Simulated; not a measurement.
**From total energies to the order of phases: HfO2 with one Y and one Ta**

Cells of 16 cation and 32 anion sites of HfO2, atoms and cell relaxed at PBE from the phase named, static lattice at 0 K. Energies are per cation site over the monoclinic cell of the same make-up. Metal guests replace cations. Two guests sit on neighbouring sites. These are ordered model cells; other placings weren't searched. The tetragonal start left its phase on relaxing and isn't shown.

Plane-wave PAW runs of the program, PBE at 420 eV, r2SCAN at 500 eV on the PBE geometry, without spin–orbit coupling or a Hubbard term. No spin polarisation.

```csv
phase,"total energy of the cell, PBE (eV)",volume (Å³),"highest filled to lowest empty level, PBE (eV)",space group at the end
monoclinic,-252123.067,570.8,3.63,P1
polar orthorhombic,-252121.942,550.7,3.76,P1
antipolar orthorhombic,-252122.053,545.9,3.70,P1
```

### Question
Give each phase's energy per cation site against the monoclinic cell, and name the lowest of the phases shown.

### Answer
- polar orthorhombic: (-252121.942 − (-252123.067)) eV / 16 = +70 meV
- antipolar orthorhombic: (-252122.053 − (-252123.067)) eV / 16 = +63 meV

The monoclinic cell is the lowest of those shown, at 0 K; surfaces, strain and heat, which films add, aren't in these numbers. On the same geometries r2SCAN gives +51 meV (polar orthorhombic), +38 meV (antipolar orthorhombic).
